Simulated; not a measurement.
Unnamed-code run on Na₂Se (Fm-3m, 3 atoms in the cell): self-consistent single point.

Method: PBEsol with spin-orbit coupling, default PAW files made with PBE (plane waves; the unnamed code).

```
Na2Se
1.0
    0.00000     3.37977     3.37977
    3.37977     0.00000     3.37977
    3.37977     3.37977     0.00000
Na Se
2 1
Direct
  0.25000   0.25000   0.25000
  0.75000   0.75000   0.75000
  0.00000   0.00000   0.00000
```

Reference input (self-consistent single point, DFT, PBEsol, plane waves, default PAW files made with PBE): basis.ecutwfc = 420 eV; kpoints.mp_grid.grid = 7 7 7; hamiltonian.xc = pbesol; hamiltonian.pseudopotentials = {kind: paw} (the program's default PAW files); scf.occupations.method = fermi_dirac; scf.occupations.width = 0.05 eV. This run's input differs from it in these lines:

Unnamed-code input:
```diff
@@ -16,2 +16,5 @@
   pseudopotentials: { kind: paw }
+magnetization:
+  noncollinear: true
+  spin_orbit: true
 scf:
```

Output, abridged:

```
SCF iter   1: F=—  HF=-8380.572285 eV  |F-HF|=—  |Δ(HF+E_count)|=         —  Δρ=6.04e-2  dr2=2.90e0  dr2_m=0.00e0 (ungated)  ethr=3.10e-3  |M|=0.00e0 ∫|m|=0.00e0 μB  |m|>n=0.0e0 m-floor=0.0e0 τ_xc=0.0e0  β_m=0.30  ⟨swp⟩=10.8  Hψ=2333  notcnv=0  defer=4
all-band conjugate gradients solve this SCF's bands
preconditioner: auto → none
   [... lines left out ...]
SCF iter   6: F=—  HF=-8379.276480 eV  |F-HF|=—  |Δ(HF+E_count)|=   5.72e-5  Δρ=6.24e-5  dr2=4.41e-6  dr2_m=0.00e0 (ungated)  ethr=6.80e-8  |M|=0.00e0 ∫|m|=0.00e0 μB  |m|>n=0.0e0 m-floor=0.0e0 τ_xc=0.0e0  β_m=0.75  ⟨swp⟩=2.0  Hψ=709  notcnv=0  defer=62
SCF iter   7: F=-8379.276478 eV  HF=-8379.276479 eV  |F-HF|=8.00e-8  |Δ(HF+E_count)|=   1.74e-6  Δρ=9.85e-6  dr2=7.10e-8  dr2_m=0.00e0 (ungated)  ethr=2.94e-10  |M|=0.00e0 ∫|m|=0.00e0 μB  |m|>n=0.0e0 m-floor=0.0e0 τ_xc=0.0e0  ⟨swp⟩=8.4  Hψ=1968  notcnv=0
SCF 1 converged in 7 iterations: F = -8379.276478 eV  dr2 = 7.10e-8
Magnetization: |M| = 0.0000 μB,  M = (+0.0000, +0.0000, +0.0000) μB
Absolute magnetization: 0.0000 μB (∫|m|)
  site 0: m = (+0.0000, +0.0000, +0.0000) μB, |m| = 0.0000 μB  (R = 1.21 Å)
  site 1: m = (+0.0000, +0.0000, +0.0000) μB, |m| = 0.0000 μB  (R = 1.21 Å)
  site 2: m = (+0.0000, +0.0000, +0.0000) μB, |m| = 0.0000 μB  (R = 1.21 Å)
Free energy (F): -8379.276478 eV
Internal energy: -8379.276478 eV  (E = F + TS)
E sigma→0 (E₀):  -8379.276478 eV
Fermi energy:    3.868953 eV
--- Forces (eV/Å), atoms counted from 1 ---
  atom   1  Na     0.00000000     0.00000000    -0.00000000
   [... zero for the other atoms too ...]
--- Stress (GPa, compression-positive) ---
        0.146039      -0.000000       0.000000
        0.000000       0.146039      -0.000000
       -0.000000       0.000000       0.146039
  P = ⅓ Tr σ = 0.1460 GPa (1.460 kbar)
  The stress holds the Pulay correction. Without it, at fixed plane waves, as pw.x and ABINIT print it: P = 0.1403 GPa
```

The run converged in 7 iterations. Against the reference run the pressure moves little (0.14 to 0.15 GPa) and the gap on the mesh goes from 2.013 to 1.899 eV.

The starting cell comes from a database of computed structures (which also holds hypothetical and non-ambient phases and stackings), without a prior relaxation at this level. The unnamed code's pressure includes its estimate of the finite-basis (Pulay) stress.
